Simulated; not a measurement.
Band-edge transport in semiconductors and insulators: BaS₂ (C2/c) under several functionals (unnamed code without spin-orbit coupling). The PBE cell:

```cif
data_Ba2S4
_chemical_formula_sum 'Ba2 S4'
_space_group_name_H-M_alt 'P 1'
_space_group_IT_number 1
_cell_length_a 5.24043
_cell_length_b 5.24043
_cell_length_c 9.09420
_cell_angle_alpha 114.648
_cell_angle_beta 114.648
_cell_angle_gamma 54.606
loop_
_space_group_symop_operation_xyz
  'x, y, z'
loop_
_atom_site_label
_atom_site_type_symbol
_atom_site_fract_x
_atom_site_fract_y
_atom_site_fract_z
_atom_site_occupancy
Ba1 Ba 0.14002 0.85998 0.25000 1
Ba2 Ba 0.85998 0.14002 0.75000 1
S1 S 0.48303 0.19562 0.97928 1
S2 S 0.51697 0.80438 0.02072 1
S3 S 0.80438 0.51697 0.52072 1
S4 S 0.19562 0.48303 0.47928 1
```

| Functional | cell relaxed with | volume (Å³/atom) | band gap | electron conductivity mass | hole conductivity mass | Seebeck coefficient, n-type 1e19 cm⁻³ |
|---|---|---|---|---|---|---|
| PBE | PBE | 29.96 | 1.55 eV | 0.51 mₑ | 2.1 mₑ | -452 μV/K |
| r2SCAN | PBEsol | 28.25 | [?] | [?] | [?] | [?] |

### Question
Given the cheaper levels, estimate the r2SCAN row.

### Answer

- r2SCAN, band gap: 1.81 eV
- r2SCAN, electron conductivity mass: 0.46 mₑ
- r2SCAN, hole conductivity mass: 1.91 mₑ
- r2SCAN, Seebeck coefficient, n-type 1e19 cm⁻³: -431 μV/K

For the band gap, PBE gives 1.55 eV and r2SCAN 1.81 eV: PBE lies 14 % below.

The PBE and r2SCAN rows stand on cells whose volumes differ by 6.1 %, so the difference holds the effect of the cell as well as that of the functional.

Masses are for dilute carriers at 300 K, harmonic means over directions unless an axis is named. Seebeck coefficients are for the stated density at 300 K, with one relaxation time for all states and whether or not that doping can be reached. Spin-orbit coupling is left out.

Formula and space group known from diffraction (Crystallography Open Database), not checked to be the room-temperature form: BaS2 (C2/c).
